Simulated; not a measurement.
Defect calculation: Eu on the Zn site + O vacancy in wurtzite ZnO

Calculation: PBE, PAW (plane waves to 420 eV). Cell: 96 sites, 3×2×2 repeats of a cell of 8 atoms; final energies on a 2×2×2 shifted mesh. Sites at the start: the Zn site; O 2.01 Å away, along c. Energies of charged states are corrected for periodic images (point charge plus alignment at distant sites). Dielectric constants: PBE linear response of the host. Host gap at this level: 0.74 eV. Finite-size and sampling errors can reach tenths of an eV here. The semilocal functional narrows the gap, so deep levels can fall outside it. Spin–orbit coupling is left out, and no Hubbard U is applied to the open shells. Each state is the lowest found from its start.

Formation energies E_f are given with the Fermi level at the valence-band maximum. Chemical conditions: O-rich (Δμ(O) = 0.00 eV, Δμ(Zn) = -2.85 eV, Δμ(Eu) = -5.59 eV, bounded by EuO (Fm-3m); only phases computed here count, gases as isolated molecules at 0 K); Zn-rich (Δμ(O) = -2.85 eV, Δμ(Zn) = 0.00 eV, Δμ(Eu) = -2.75 eV, bounded by EuO (Fm-3m); only phases computed here count, gases as isolated molecules at 0 K). Eu₂O₃, the stable oxide of Eu in air, isn't among the phases computed. The limit on Eu is therefore too high and the formation energies too low, most of all O-rich. Reference phases: Eu: bcc Eu, ferromagnetic, O: O2 molecule in a box, Zn: hcp Zn.

The name describes the start; the neighbours show where the atoms ended.

Charges with a result: +2, +1, 0, −1. Others weren't obtained, and one of them could lie lower, also by skipping a charge.

```
charge  moment (μB)  largest move off a lattice site (Å)  neighbours of the last Eu atom of the defect at the end (Å)  image correction with alignment (eV)  E_f, O-rich (eV)  E_f, Zn-rich (eV)
------  -----------  -----------------------------------  -----------------------------------------------------------  ------------------------------------  ----------------  -----------------
+2              7.0                                 0.56                                       O 2.23, O 2.23, O 2.23                                  0.96              2.58              -0.26
+1†      fractional                                 0.19                                       O 2.20, O 2.20, O 2.21                                  0.35                 –                  –
0†              7.0                                 0.25                                       O 2.23, O 2.23, O 2.23                                  0.00              4.33               1.48
−1†             6.1                                 0.26                                       O 2.23, O 2.23, O 2.23                                 -0.08                 –                  –
```

† Not settled in this cell, so no level is given: charge +1: fractional moment, a level filled in part, carriers not clearly localised, level within 0.1 eV of a band edge or past it; charge 0: level within 0.1 eV of a band edge or past it; charge −1: level within 0.1 eV of a band edge or past it.

Starting moments that weren't kept: charge +1 began with 6 μB and ended with 6.9.

Flagged in the runs: a host whose relaxation on this sampling wasn't shown to rest, a strain field that reaches the edge of the cell.

All states together cost very roughly 16 core-hours.
